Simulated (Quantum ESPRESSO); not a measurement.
Output of a Quantum ESPRESSO run (abridged):

```
     G-vector sticks info
     --------------------
     sticks:   dense  smooth     PW     G-vecs:    dense   smooth      PW
     Sum         433     433    121                22941    22941    3813

     bravais-lattice index     =            4
     lattice parameter (alat)  =       5.0729  a.u.
     unit-cell volume          =     363.7656 (a.u.)^3
     number of atoms/cell      =            4
     number of atomic types    =            1
     number of electrons       =        64.00
     number of Kohn-Sham states=           38
     kinetic-energy cutoff     =      60.0000  Ry
     charge density cutoff     =     240.0000  Ry
     scf convergence threshold =      1.0E-09
     mixing beta               =       0.4000
     number of iterations used =            8  plain     mixing
     Exchange-correlation= REVPBE
                           (   1   4   4   4   0   0   0)

     crystal axes: (cart. coord. in units of alat)
               a(1) = (   1.000000   0.000000   0.000000 )
               a(2) = (  -0.500000   0.866025   0.000000 )
               a(3) = (   0.000000   0.000000   3.217507 )

     reciprocal axes: (cart. coord. in units 2 pi/alat)
               b(1) = (  1.000000  0.577350 -0.000000 )
               b(2) = (  0.000000  1.154701  0.000000 )
               b(3) = (  0.000000 -0.000000  0.310800 )

     ./Ru_ONCV_PBE-1.0.oncvpsp.upf
     Pseudo is Norm-conserving, Zval = 16.0
     Using radial grid of 1458 points,  6 beta functions with:

     atomic species   valence    mass     pseudopotential
     Ru               16.00   101.07000     Ru( 1.00)

     24 Sym. Ops., with inversion, found (12 have fractional translation)

   Cartesian axes

     site n.     atom                  positions (alat units)
         1        Ru     tau(   1) = (   0.0000000   0.0000000   0.0000000  )
         2        Ru     tau(   2) = (   0.0000000   0.0000000   1.6087536  )
         3        Ru     tau(   3) = (  -0.0000000   0.5773503   0.8043768  )
         4        Ru     tau(   4) = (   0.5000000   0.2886751   2.4131304  )

     number of k points=    72  Gaussian smearing, width (Ry)=  0.0037
                       cart. coord. in units 2pi/alat
        k(    1) = (   0.0000000   0.0000000   0.0000000), wk =   0.0025510
        k(    2) = (   0.0000000   0.0000000   0.0776999), wk =   0.0051020
        k(    3) = (   0.0000000   0.0000000  -0.1553998), wk =   0.0025510
   [... 69 lines left out ...]

     Dense  grid:    22941 G-vectors     FFT dimensions: (  25,  25,  90)

     Initial potential from superposition of free atoms

     starting charge      63.9978, renormalised to      64.0000

     Self-consistent Calculation

     iteration #  1     ecut=    60.00 Ry     beta= 0.40
     Davidson diagonalization with overlap
     ethr =  1.00E-02,  avg # of iterations =  3.0

     Threshold (ethr) on eigenvalues was too large:
     Diagonalizing with lowered threshold

     Davidson diagonalization with overlap
     ethr =  5.66E-05,  avg # of iterations =  4.2

     total energy              =    -754.22520990 Ry
     estimated scf accuracy    <       0.06157259 Ry

     iteration #  2     ecut=    60.00 Ry     beta= 0.40
     Davidson diagonalization with overlap
     ethr =  9.62E-05,  avg # of iterations =  2.0

     total energy              =    -754.22863082 Ry
     estimated scf accuracy    <       0.00952769 Ry

     iteration #  3     ecut=    60.00 Ry     beta= 0.40
     Davidson diagonalization with overlap
     ethr =  1.49E-05,  avg # of iterations =  3.1

     total energy              =    -754.22525416 Ry
     estimated scf accuracy    <       0.10122664 Ry

   [... 4 blocks of this kind left out ...]

     iteration #  8     ecut=    60.00 Ry     beta= 0.40
     Davidson diagonalization with overlap
     ethr =  5.85E-09,  avg # of iterations =  1.1

     total energy              =    -754.23262027 Ry
     estimated scf accuracy    <       0.00000063 Ry

     iteration #  9     ecut=    60.00 Ry     beta= 0.40
     Davidson diagonalization with overlap
     ethr =  9.92E-10,  avg # of iterations =  2.6

     End of self-consistent calculation

          k = 0.0000 0.0000 0.0000 (  2861 PWs)   bands (ev):

   -48.9508 -48.8722 -48.8289 -48.7488 -19.4483 -18.9234 -18.8692 -18.4896
   -18.4896 -18.4258 -18.4258 -18.3916 -18.3916 -18.3268 -18.3268 -18.3179
    16.2165  17.9900  18.0904  18.1051  21.3617  21.3617  21.3672  21.3784
    21.3867  21.3867  21.6264  21.9346  21.9346  22.0280  22.0280  23.3563
    23.3563  24.0869  24.0869  24.7527  24.7527  25.3452

          k = 0.0000 0.0000 0.0777 (  2866 PWs)   bands (ev):

   -48.9436 -48.8940 -48.8069 -48.7562 -19.4072 -19.1119 -18.6769 -18.4838
   -18.4838 -18.4436 -18.4436 -18.3737 -18.3737 -18.3628 -18.3328 -18.3328
    16.3883  17.5379  18.0415  18.2642  21.1625  21.4171  21.4171  21.4510
    21.4510  21.5383  21.8343  21.8343  21.9206  21.9206  22.2377  23.4949
    23.4949  24.0056  24.0056  24.7878  24.9075  24.9075

   [... 70 blocks of this kind left out ...]

     the Fermi energy is    24.1419 ev

!    total energy              =    -754.23262038 Ry
     estimated scf accuracy    <          7.2E-10 Ry
     smearing contrib. (-TS)   =      -0.00058894 Ry
     internal energy E=F+TS    =    -754.23203144 Ry

     The total energy is F=E-TS. E is the sum of the following terms:
     one-electron contribution =    -125.38010135 Ry
     hartree contribution      =     108.31224568 Ry
     xc contribution           =     -79.51282215 Ry
     ewald contribution        =    -657.65135363 Ry

     convergence has been achieved in   9 iterations

     Forces acting on atoms (cartesian axes, Ry/au):

     atom    1 type  1   force =     0.00000000    0.00000000    0.00000000
   [... zero for the other atoms too ...]

     Total force =     0.000000     Total SCF correction =     0.000000

          total   stress  (Ry/bohr**3)                   (kbar)     P=      116.61
   0.00081034  -0.00000000  -0.00000000          119.20       -0.00       -0.00
  -0.00000000   0.00081034   0.00000000           -0.00      119.20        0.00
  -0.00000000   0.00000000   0.00075749           -0.00        0.00      111.43

   JOB DONE.
```

**Question.** What input produced this log?

**Answer.** Other spellings and defaults could give the same log, and not every line can be read from it. The input that was run (DFT, revPBE, plane waves, SSSP 1.1.2 efficiency (PBE) pseudopotentials):

```fortran
&CONTROL
    calculation = 'scf',
    prefix = 'Ru',
    outdir = './tmp',
    pseudo_dir = './',
    tprnfor = .true.,
    tstress = .true.,
/
&SYSTEM
    ibrav = 4,
    celldm(1) = 5.0729098737,
    celldm(3) = 3.217507171181,
    nat = 4,
    ntyp = 1,
    ecutwfc = 60,
    occupations = 'smearing',
    smearing = 'gaussian',
    degauss = 0.0036749,
    input_dft = 'revpbe',
/
&ELECTRONS
    conv_thr = 1.0d-9,
    mixing_beta = 0.4,
/
ATOMIC_SPECIES
Ru   101.0700  Ru_ONCV_PBE-1.0.oncvpsp.upf
ATOMIC_POSITIONS {crystal}
Ru    0.0000000000    0.0000000000    0.0000000000
Ru    0.0000000000    0.0000000000    0.5000000000
Ru    0.3333333333    0.6666666667    0.2500000000
Ru    0.6666666667    0.3333333333    0.7500000000
K_POINTS {automatic}
14 14 4  0 0 0
```

The starting cell was generated: these elements placed on a structure prototype, without a prior relaxation; it need not be a known phase or ordering of this composition. Its lattice was rescaled by a random factor within 2.5 % of one. Spin polarisation is off. With a pressure of about 12 GPa the cell is away from its equilibrium volume at this level.
